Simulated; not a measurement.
A stack in vacuum: Zr-slab (1×1) on MoSSe (1×1), started at antiparallel, shifted by (1/3,2/3) (MoSSe trigonal-prismatic (1H), lying below with its Se face towards the metal; Zr-slab four atomic layers thick; facing atoms over hollows or bridges; layers strained to one cell); the local minimum reached from a spacing of 2.9 Å, and another start can end elsewhere.

Level of theory: PBE+D3(BJ) (plane waves to 420 eV, PAW). Spin–orbit coupling is left out; the runs are not spin-polarised. Its k-point mesh 15×15×1, Fermi–Dirac width 0.05 eV. A dipole correction is on.

Task: Predict its spacing, binding and band alignment.

Result: 
| Item | Value |
|---|---|
| gap between facing atomic planes | 2.27 Å |
| step of the vacuum level across the stack (top less bottom) | -0.93 eV |
| in-plane strain of Zr-slab against the same thin slab relaxed alone | +2.1 % |
| interaction energy of the frozen layers | -129.3 meV/Å² |
| interaction energy without the D3 term at this geometry | -64.3 meV/Å² |
| work functions of the lower and upper faces | 5.13 and 4.20 eV |
| estimate of the barrier from a rigid shift of the sheet's edges | withheld, since binding this strong or this close can mix the sheet's bands with the metal's |
| work function of the free Zr-slab face | 4.20 eV |
| electron barrier by the Schottky–Mott rule, from the layers frozen as in the stack | 0.47 eV |
